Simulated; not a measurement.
Starting geometry of a relaxation of a model of amorphous Ti₂₀O₄₂Hf, as a machine-learned potential (CHGNet) left it. It is a model cell: composition and starting density were chosen by hand, and all elements were melted together.

```xyz
63
Lattice="9.1842 0.0000 0.0000 0.0000 9.1842 0.0000 0.0000 0.0000 9.1842" Properties=species:S:1:pos:R:3 pbc="T T T"
Ti     6.1062     7.3415     4.6908
Ti     5.5352     4.5299     6.5359
Ti     8.4411     5.8914     6.8767
Ti     3.1398     2.2226     1.3019
Ti     0.2307     6.4958     0.6344
Ti     3.5831     8.4618     6.0362
Ti     0.5098     5.8703     3.6515
Ti     0.4645     0.9959     0.6453
Ti     6.7139     2.0799     0.6003
Ti     3.2459     6.8641     2.5322
Ti     8.1301     8.5876     2.8209
Ti     0.3886     2.2450     3.8817
Ti     5.8246     5.9300     0.5591
Ti     3.6028     8.2996     8.9348
Ti     8.9422     2.8376     7.5811
Ti     6.5666     3.5775     3.3252
Ti     0.1478     0.0692     6.2154
Ti     3.3422     3.8377     4.4745
Ti     4.8215     0.7597     3.1599
Ti     6.4828     1.3897     6.2082
O      7.5667     4.1684     7.2276
O      5.2877     2.7051     6.3408
O      8.5054     7.7910     6.7287
O      0.3868     0.8810     7.9208
O      6.4349     3.7904     1.4615
O      0.1035     8.3172     1.2409
O      2.3741     0.6894     0.4014
O      0.2791     5.5087     5.4988
O      9.0128     0.3507     4.1076
O      1.8020     2.7488     4.8083
O      2.5216     6.6871     0.7820
O      8.4003     3.6810     3.6998
O      1.4877     7.3112     3.3939
O      4.8942     5.9842     2.1474
O      4.3049     7.1531     4.6941
O      6.5784     6.1013     6.0514
O      0.3359     5.2590     1.8790
O      7.7444     0.9382     1.6157
O      6.1818     8.7872     5.8179
O      6.2648     8.5838     3.1371
O      7.9572     6.8695     3.6017
O      7.6266     6.2546     0.1407
O      3.5685     4.6284     6.2495
O      4.9801     1.5086     1.1214
O      1.2348     1.9582     2.2113
O      2.5223     5.0897     3.5584
O      1.8205     8.7803     5.8578
O      3.8532     2.6156     3.0284
O      3.7317     8.6064     2.2746
O      6.8099     1.4831     8.0403
O      0.7670     5.9409     8.1396
O      2.9923     3.7226     0.3968
O      1.3199     3.6139     7.4664
O      5.3761     4.4357     4.4501
O      8.3649     1.8477     5.9038
O      4.0959     0.2242     7.5315
O      4.0262     0.5949     4.7255
O      3.1936     7.0927     7.5118
O      4.9734     5.0359     8.3094
O      5.2502     7.6270     0.1171
O      6.3350     1.8785     3.9338
O      8.7315     2.6838     0.2406
Hf     2.6994     5.0664     8.0601
```

Method: PBE, scalar-relativistic without spin-orbit coupling (plane waves to 420 eV, PAW). Sampling: the zone centre alone; Fermi-Dirac width 0.02 eV; no spin polarisation. The cell may change its shape at fixed volume.

Cut-offs for bonds: Ti-Ti 3.12 Å, Ti-O 2.56 Å, Ti-Hf 3.23 Å, O-O 1.58 Å, O-Hf 2.65 Å, Hf-Hf 3.34 Å. Two cations that share two anions don't count as bonded, nor two that share one unless they lie closer than Ti-Ti 3.04 Å, Ti-Hf 3.15 Å, Hf-Hf 3.25 Å.

Problem. What does the relaxation do?

Solution. The energy falls by 24 meV/atom in 21 steps, and the largest force component goes from 0.52 to 0.029 eV/Å. Self-consistency was reached. Stress components of up to 0.5 GPa stay. Mean coordination at one set of cut-offs (metal atoms count anions alone where O, N, F or Cl are present): Ti 5.25 to 5.35, O 2.67 to 2.69, Hf 7.00 to 6.00.

Problem. Which 6 atoms move most, and how (Å, apart from the cell's own change and a common shift)?

Solution. 
| atom | dx | dy | dz |
|---|---|---|---|
| O61 | 0.11 | 0.27 | -0.86 |
| Ti20 | -0.49 | -0.28 | 0.57 |
| O57 | 0.39 | 0.15 | 0.23 |
| O55 | -0.26 | -0.25 | 0.22 |
| Ti16 | 0.08 | 0.34 | -0.17 |
| O39 | -0.07 | -0.31 | 0.22 |
